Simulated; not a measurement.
OsN3 (model structure, started from the ReO3 type, Pm-3m, No. 221, 4 atoms in the cell)

The numbers are results of r²SCAN (plane waves, PAW), not measurements.

Settings: plane-wave cutoff 560 eV, 14×14×14 k mesh, Fermi–Dirac smearing 0.05 eV, spin-polarised, started with a moment on Os alone, scalar-relativistic PAW data made under PBE.

Cell (relaxed at this level):

```
OsN3
1.0
    3.80979     0.00000     0.00000
    0.00000     3.80979     0.00000
    0.00000     0.00000     3.80979
Os N
1 3
Cartesian
  0.00000   0.00000   0.00000
  0.00000   1.90489   0.00000
  1.90489   0.00000   0.00000
  0.00000   0.00000   1.90489
```
Starting moments (μB, in the order of the record's atoms Os N N N): 2.0 0.0 0.0 0.0.

| Item | Value |
|---|---|
| band gap | zero (no gap) |
| bulk modulus | 219 GPa |

Note: the magnetic order was assumed, not searched for or taken from measurement; the bulk modulus is −V dP/dV from two relaxed cells at ±2 % in volume; the moment moved from Os to the N atoms (about 0.57 μB on each N, with 0.19 μB on Os pointing the opposite way, and 1.80 μB per cell in all), a state that need not be the lowest; the relaxation could raise the start's symmetry but not lower it, so the cell can be a saddle point.

Spin–orbit coupling is not included; it can open a gap where bands touch, and shift volumes and moduli.

Computing time: around 6 core-minutes (rough).

A model structure was made by putting elements into a prototype or built by hand; it is no filed structure, need not be a known phase, and can be a saddle point held by its symmetry.

The program is an electronic-structure code.
